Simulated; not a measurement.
We look at the energy of one form of RuSi over another. The value is E(A) − E(B), in meV per atom.

A: RuSi (CsCl type, Pm-3m), 2 atoms in the cell; this is a cell from a database of computed structures that this text hasn't matched to a measured one; spin state with PBE: run without spin, k-point mesh 12×12×12 on the run's own vectors.
```
RuSi
1.0
    2.93660     0.00000     0.00000
    0.00000     2.93660     0.00000
    0.00000     0.00000     2.93660
Si Ru
1 1
Cartesian
  1.46830   1.46830   1.46830
  0.00000   0.00000   0.00000
```

B: RuSi (P2₁3), 8 atoms in the cell; spin state with PBE: run without spin, k-point mesh 8×8×8 on the run's own vectors.
```yaml
crystal:
  lattice:
    - [4.73656, 0.00000, 0.00000]
    - [0.00000, 4.73656, 0.00000]
    - [0.00000, 0.00000, 4.73656]
  atoms:
    - { symbol: Si, position: [0.16251, 0.33749, 0.66251] }
    - { symbol: Si, position: [0.33749, 0.66251, 0.16251] }
    - { symbol: Si, position: [0.66251, 0.16251, 0.33749] }
    - { symbol: Si, position: [0.83749, 0.83749, 0.83749] }
    - { symbol: Ru, position: [0.87098, 0.62902, 0.37098] }
    - { symbol: Ru, position: [0.62902, 0.37098, 0.87098] }
    - { symbol: Ru, position: [0.37098, 0.87098, 0.62902] }
    - { symbol: Ru, position: [0.12902, 0.12902, 0.12902] }
```

Computed with an electronic-structure code (plane waves, PAW), the program's default PAW set, cutoff 420 eV. The structures are at rest with PBE. Neutral cells; Fermi-Dirac smearing of at most 0.05 eV in the solids, energies taken to zero width. A dispersion term (D3(BJ), or D4 for r2SCAN) was computed beside these levels and is taken off wherever the name lacks it. Static lattices, no vibrational contributions. The structures are the rest points that the relaxations reached, not proven lowest.

**Question.** What value does PBE give?

**Answer.** 9 meV/atom for A less B, so RuSi (P2₁3) (B) lies lower.

The program is a quantum-chemistry and plane-wave code.
